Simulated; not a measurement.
**WS2: response to strain**

Consider WS$_{2}$ in the 2H-MoS2 type structure (space group P6_3/mmc, No. 194; a = 3.1543 Å, c = 12.1409 Å; layered, stacked along the Cartesian z axis). Axes: x lies along a and z along c of the hexagonal cell.

Strains are applied to the cell and any free atomic positions relax; under stress the whole cell relaxes.

Method: PBE-D3(BJ), PAW, 420 eV (scalar-relativistic without spin-orbit coupling), earlier PAW set.

Notes on the quantities. energy relative to the base: free energy F.

| change | smallest direct gap | electron mass | band gap | energy relative to the base | hole mass |
|---|---|---|---|---|---|
| base | 1.83 eV | – | 0.88 eV | 0 meV/atom | 0.89 mₑ along c, 0.56 mₑ across (at Γ) |
| isotropic strain +1.04 % | 1.71 eV | – | 0.94 eV | +4.1 meV/atom | 1.0 mₑ along c, 0.55 mₑ across (at Γ) |
| uniaxial strain ε_xx = +0.34 % | 1.81 eV | 0.46 mₑ along z, 0.52 mₑ across (off the special points) | 0.89 eV | +0.2 meV/atom | 0.90 mₑ along z, 0.55 mₑ across (at Γ) |
| uniaxial strain ε_xx = +1.05 % | 1.76 eV | 0.48 mₑ along z, 0.56 mₑ across (off the special points) | 0.89 eV | +1.5 meV/atom | 0.50 mₑ along x, 0.56 mₑ along y, 0.92 mₑ along z (at Γ) |
| uniaxial stress, 5 GPa compression along x | 1.94 eV | 0.48 mₑ along x, 0.52 mₑ along y, 0.45 mₑ along z (off the special points) | 0.89 eV | +5.1 meV/atom | 0.69 mₑ along x, 0.53 mₑ along y, 0.83 mₑ along z (at Γ) |
| tensor shear ε_yz = −0.90 % | 1.83 eV | 0.45 mₑ along z, 0.54 mₑ across (off the special points) | 0.89 eV | +0.4 meV/atom | 0.88 mₑ along z, 0.55 mₑ across (at Γ) |
| uniaxial stress, 2 GPa compression along x | 1.88 eV | 0.45 mₑ along z, 0.53 mₑ across (off the special points) | 0.89 eV | +0.9 meV/atom | 0.60 mₑ along x, 0.54 mₑ along y, 0.86 mₑ along z (at Γ) |
| tensor shear ε_xz = +0.73 % | 1.83 eV | 0.45 mₑ along z, 0.54 mₑ across (off the special points) | 0.89 eV | +0.2 meV/atom | 0.89 mₑ along z, 0.55 mₑ across (at Γ) |
| tensor shear ε_yz = +2.16 % | 1.83 eV | 0.44 mₑ along z, 0.55 mₑ across (off the special points) | 0.88 eV | +2.0 meV/atom | 0.87 mₑ along z, 0.55 mₑ across (at Γ) |

Spin-orbit coupling, missing from the scalar runs, can matter with W. Masses are band curvatures over ±0.01 Å⁻¹ around the edge. Beyond what the load breaks, stability against distortions was not tested. k-point labels follow each cell's own Brillouin zone.
